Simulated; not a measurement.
Ag on the (111) surface of silicon (2x2 Si adatom at T4; a constructed slab, bottom: 4 H on 4 bottom sites), one in a cell of 52 Å², energies for each. Energies are against an atom of fcc Ag, without zero-point or thermal terms; each row is named by its start (#2, #3: further inequivalent places of a kind).

All values below come from PBE (plane waves to 420 eV, PAW).

Set-up: 38 atoms, 12.9 Å thick at the start with caps and adatoms under the adsorbate (thin: gaps and levels are the slab's own); mesh 3x3x1; 0.01 eV smearing; dipole correction on; 20 atoms held, the rest relaxed; each run with such symmetry as its start has; spin-polarised, no spin-orbit, no U, no dispersion correction.

A negative adsorption energy means that the adsorbate is more stable on the surface than in its reference. Starts that drift may end in the same place. Heights count from the host atoms within 0.3 Å of the top one.

| starting site | E_ads (eV) | height (Å) | nearest host atom (Å) | bonded to | change of the vacuum step (eV) | lateral drift (Å) | moment (μB) |
|---|---|---|---|---|---|---|---|
| top Si | 0.88 | 2.38 | Si 2.38 | Si | -0.94 | 0.0 | 1.0 |
| top Si #2 | 0.60 | 1.06 | Si 2.38 | Si | -0.93 | 0.0 | 1.0 |
| over Si at depth 1.3 Å (the adsorbate broke or entered a bond of the host) | 0.70 | 0.67 | Si 2.45 | 2 Si | -0.68 | 0.6 | 1.0 |
| bridge Si-Si (span 4.5 Å) | 0.43 | 0.55 | Si 2.49 | 2 Si | -0.35 | 0.3 | 1.0 |
